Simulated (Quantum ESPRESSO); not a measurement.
Worked example: self-consistent single point of NaCl (I4mm, 2 atoms in the cell) in Quantum ESPRESSO.

Computed with PBE, PseudoDojo stringent norm-conserving (PBE) pseudopotentials (plane waves; Quantum ESPRESSO 7.5).

The change in words: 1 x 1 x 1 supercell, one Cl atom moved by 0.02 angstrom along z. Reference geometry:
```
NaCl
1.0
    0.00000     2.82846     2.82846
    2.82846     0.00000     2.82846
    2.82846     2.82846     0.00000
Na Cl
1 1
Direct
  0.00000   0.00000   0.00000
  0.50000   0.50000   0.50000
```

Reference input (self-consistent single point, DFT, PBE, plane waves, PseudoDojo stringent norm-conserving (PBE) pseudopotentials): ecutwfc = 90 Ry; occupations = smearing; smearing = fd; degauss = 0.000734986 Ry; potentials = {Na: Na.upf, Cl: Cl.upf}; K_POINTS = automatic 8 8 8 0 0 0; conv_thr = 1e-10 Ry. This run's input differs from it in these lines:

```diff
@@ -29,3 +29,3 @@
 Na    0.0000000000    0.0000000000    0.0000000000
-Cl    0.5000000000    0.5000000000    0.5000000000
+Cl    0.5035350000    0.5035350000    0.4964650000
 K_POINTS automatic
```

The program printed (abridged):

```
     Self-consistent Calculation

     iteration #  1     ecut=    90.00 Ry     beta= 0.70

     Threshold (ethr) on eigenvalues was too large:
     Diagonalizing with lowered threshold

     total energy              =    -124.47780522 Ry
     estimated scf accuracy    <       0.05010221 Ry

     iteration #  2     ecut=    90.00 Ry     beta= 0.70

     total energy              =    -124.49083434 Ry
     estimated scf accuracy    <       0.01017314 Ry

     iteration #  3     ecut=    90.00 Ry     beta= 0.70

     total energy              =    -124.49288479 Ry
     estimated scf accuracy    <       0.00022855 Ry

   [... 3 blocks of this kind left out ...]

     iteration #  7     ecut=    90.00 Ry     beta= 0.70

     total energy              =    -124.49291572 Ry
     estimated scf accuracy    <          4.1E-09 Ry

     iteration #  8     ecut=    90.00 Ry     beta= 0.70
     End of self-consistent calculation

     the Fermi energy is     3.8240 ev

!    total energy              =    -124.49291572 Ry
     estimated scf accuracy    <          9.4E-11 Ry
     smearing contrib. (-TS)   =       0.00000000 Ry
     internal energy E=F+TS    =    -124.49291572 Ry

     convergence has been achieved in   8 iterations

     Forces acting on atoms (cartesian axes, Ry/au):

     atom    1 type  1   force =     0.00000000   -0.00000000    0.00102327
     atom    2 type  2   force =    -0.00000000    0.00000000   -0.00102327

     Total force =     0.001447     Total SCF correction =     0.000002

          total   stress  (Ry/bohr**3)                   (kbar)     P=        5.36
   0.00003606   0.00000000  -0.00000000            5.30        0.00       -0.00
   0.00000000   0.00003606  -0.00000000            0.00        5.30       -0.00
  -0.00000000  -0.00000000   0.00003711           -0.00       -0.00        5.46

   JOB DONE.
```

The run converged in 8 iterations. Against the reference run the free energy hardly moves (within 1 meV/atom), the pressure hardly changes (0.53 to 0.54 GPa), the largest force goes from 0.000 to 0.026 eV/Å and the gap on the mesh stays at 5.074 eV.

The starting cell has typed, rounded lattice constants, without a prior relaxation at this level. Its lattice was rescaled by up to half a per cent. For this run, on top of that: 1 x 1 x 1 supercell, one Cl atom moved by 0.02 angstrom along z.

Cost on one core of a shared machine: roughly 50 s.
